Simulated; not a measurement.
Element substitutions in Fe3PtN

Take Fe$_{3}$PtN in the anti-perovskite structure (space group Pm-3m, No. 221; a = 3.796 Å; ferromagnetic; a cell from a computed database, its experimental status unchecked) as the base.

Each row replaces one element on all its sites; cell and atoms are relaxed.

Calculations: unnamed code, PBEsol, PAW, cutoff 420 eV, scalar-relativistic without spin-orbit coupling.

For the base:

```
Quantity              Result
-------------------  -------
Lattice parameter a  3.796 Å
```

### Question
The aim is a lattice parameter a between 4.451 Å and 4.767 Å. Which of these changes reaches it?
A. Fe → Be
B. Fe → Sb
C. Fe → Os

### Answer
B, Fe → Sb. It gives 4.587 Å; Fe → Be gives 3.550 Å; Fe → Os gives 4.005 Å. Changes not listed may reach it too

The magnetic state is the one reached from the starting moments; the real material's order can differ, and small cells can't hold many antiferromagnetic ones. Whether these cells are dynamically stable was not tested. As relaxed here, Be3PtN, PtSb3N and Os3PtN are hypothetical phases, not in the database extracts checked. Spin-polarised in the final run: base; the other runs are not. An odd electron count without spin: Be3PtN and Os3PtN.
